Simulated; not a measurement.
**Tl2Se (model structure, started from the fluorite type, Fm-3m, No. 225, 3 atoms in the cell): band gap by level of theory**

No measured value is used here.

```tsv
level (code)	value (eV)
LDA	(withheld)
PBE	0.12
PBE+SOC	0.12 (indirect)
PBEsol	0.05
PBEsol+SOC	0.09 (indirect)
r²SCAN+SOC	0.26 (indirect)
HSE06	0.69
```

Fill in the missing entries.


- LDA, value (eV): 0.03

Computed values are for a static lattice. Spin–orbit coupling is included only where a level's name says +SOC; with heavier elements it mostly lowers gaps and can invert bands.  At every level the gap is read on the k mesh of the run alone (6×6×6 for HSE06, 14×14×14 for the others) and can be too large; the smallest gaps may close on a finer mesh. Values are at the PBEsol cell. Cutoffs and k meshes differ between the levels. The program's density-functional and Hartree–Fock values are scalar-relativistic unless marked +SOC, with PAW data made under PBE.

A model structure was made by putting elements into a prototype or built by hand; it is no filed structure, need not be a known phase, and can be a saddle point held by its symmetry.
